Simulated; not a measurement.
**CsPbBr3: pressure series**

Take CsPbBr3 in the cubic perovskite structure (space group Pm-3m, No. 221; a = 6.003 Å) as the base.

Cell and atoms are relaxed at each pressure.

Method: PBE/PAW, no spin-orbit coupling.

Notes on the quantities. enthalpy: H = E + PV relative to the base's energy.

```
case                   enthalpy  lattice parameter a  band gap
----------------  -------------  -------------------  --------
base                          –              6.003 Å   1.78 eV
pressure −2 GPa   -0.58 eV/atom                  ___   2.17 eV
pressure −1 GPa   -0.28 eV/atom              6.129 Å   1.97 eV
pressure 0.3 GPa  +0.08 eV/atom              5.971 Å   1.73 eV
pressure 0.7 GPa  +0.19 eV/atom                  ___   1.66 eV
pressure 1.5 GPa  +0.39 eV/atom              5.865 Å   1.52 eV
pressure 3 GPa    +0.76 eV/atom                  ___   1.28 eV
pressure 5 GPa    +1.22 eV/atom              5.657 Å   0.99 eV
pressure 7.5 GPa  +1.77 eV/atom              5.553 Å       ___
pressure 10 GPa   +2.29 eV/atom              5.468 Å   0.37 eV
```

### Question
Fill in the withheld entries from the trend.

### Answer

- pressure −2 GPa, lattice parameter a: 6.323 Å
- pressure 0.7 GPa, lattice parameter a: 5.933 Å
- pressure 3 GPa, lattice parameter a: 5.764 Å
- pressure 7.5 GPa, band gap: 0.67 eV

With Pb present, leaving out spin-orbit coupling can change the band edges. Load acts through the strain it causes; cell and atoms are relaxed under it. No phonon test of stability was made. No other phases were tried under pressure. Many cubic perovskites are stable only at high temperature; tilts and polar distortions were not tested. This is not the structure that CsPbBr3 has at room temperature and ambient pressure.
